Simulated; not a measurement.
Consider Nb in the bcc (W type) structure (space group Im-3m, No. 229; a = 3.304 Å; relaxed with 0.1 eV smearing). Axes: x, y, z lie along the cube axes.

The values are results of r2SCAN (PAW; 500 eV plane waves; without spin-orbit coupling), not measurements.

Strains are applied to the cell and any free atomic positions relax.

One change was made to it. Results:

```tsv
quantity	base	after
pressure (mean of the normal stresses, compression positive)	0.0 GPa	3.7 GPa
energy relative to the base (free energy F)	0 meV/atom	+5.8 meV/atom
shortest interatomic distance	286.2 pm	284.3 pm
```

**Question.** Which of these changes matches the shifts?
A. uniaxial strain ε_zz = −1.00 %
B. uniaxial strain ε_zz = −2.00 %
C. uniaxial strain ε_zz = −1.50 %
D. uniaxial strain ε_zz = −3.00 %

**Answer.** B, uniaxial strain ε_zz = −2.00 %. For comparison, the energy relative to the base in the other runs: uniaxial strain ε_zz = −3.00 % gives +13 meV/atom; uniaxial strain ε_zz = −1.00 % gives +1.4 meV/atom; uniaxial strain ε_zz = −1.50 % gives +3.2 meV/atom.

No phonon test of stability was made. All final runs are without spin polarisation.
